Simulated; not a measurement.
# Si, response to strain

Consider Si in the diamond structure (space group Fd-3m, No. 227).

```xyz
2
Lattice="0.0000 2.7010 2.7010 2.7010 0.0000 2.7010 2.7010 2.7010 0.0000" Properties=species:S:1:pos:R:3 pbc="T T T"
Si     0.0000     0.0000     0.0000
Si     1.3505     1.3505     1.3505
```

Cartesian axes are those of the cell as printed.

Strains are applied to the cell and any free atomic positions relax; under biaxial strain the out-of-plane vector relaxes too.

Level of theory: LDA, no spin-orbit coupling.

Candidates:
(a) biaxial strain −3.00 %, plane normal [001], relaxed out of plane
(b) biaxial strain −2.00 %, plane normal [001], relaxed out of plane
(c) biaxial strain +1.50 %, plane normal [001], relaxed out of plane
(d) biaxial strain +2.50 %, plane normal [001], relaxed out of plane
(e) biaxial strain +1.00 %, plane normal [001], relaxed out of plane

Notes on the quantities. energy relative to the base: free energy F.

Problem. Order them by energy relative to the base, lowest first.

Solution. (e) biaxial strain +1.00 %, plane normal [001], relaxed out of plane (+2.1 meV/atom), (c) biaxial strain +1.50 %, plane normal [001], relaxed out of plane (+4.7 meV/atom), (b) biaxial strain −2.00 %, plane normal [001], relaxed out of plane (+8.8 meV/atom), (d) biaxial strain +2.50 %, plane normal [001], relaxed out of plane (+13 meV/atom), (a) biaxial strain −3.00 %, plane normal [001], relaxed out of plane (+20 meV/atom)

Whether these cells are dynamically stable was not tested.
